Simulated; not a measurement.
The reference is GaN in the zinc blende structure (space group F-43m, No. 216; a = 4.4981 Å). Axes: x, y, z lie along the cube axes.

Structures relaxed with plane-wave PAW DFT at the PBEsol level (unnamed code 420 eV), no SOC.

Base:

Simulated powder pattern, Cu Kα1, λ = 1.54056 Å (kinematic, ideal powder, no thermal factors, no anomalous dispersion; the 10 strongest lines at most, above 2 %, up to 2θ = 90°):

| 2θ (°) | I/Imax (%) | hkl |
|---|---|---|
| 34.51 | 100 | (111) |
| 40.06 | 33 | (200) |
| 57.94 | 41 | (220) |
| 69.22 | 37 | (311) |
| 72.77 | 7.7 | (222) |
| 86.47 | 6.1 | (400) |

The change: the cell is compressed by 1.00 % along one cube axis with no lateral relaxation, atoms relaxed at fixed cell.

**Question.** Where do the lines fall after the change?

**Answer.** 
Simulated powder pattern, Cu Kα1, λ = 1.54056 Å (kinematic, ideal powder, no thermal factors, no anomalous dispersion; the 10 strongest lines at most, above 2 %, up to 2θ = 90°):

| 2θ (°) | I/Imax (%) | hkl |
|---|---|---|
| 34.63 | 100 | (111) |
| 40.06 | 22 | (200) |
| 40.48 | 11 | (020) |
| 57.94 | 14 | (202) |
| 58.26 | 27 | (220) |
| 69.29 | 25 | (311) |
| 69.87 | 12 | (131) |
| 73.06 | 7.7 | (222) |
| 86.47 | 4.1 | (400) |
| 87.56 | 2.0 | (040) |

The indices refer to the base's conventional cell, with the second index (k) taken along the compressed axis; one index is shown for lines that coincide. The space group is now I-4m2 (No. 119).

The cells carry an imposed strain or load. Stability against distortions was not tested. This is not the structure that GaN has at room temperature and ambient pressure.
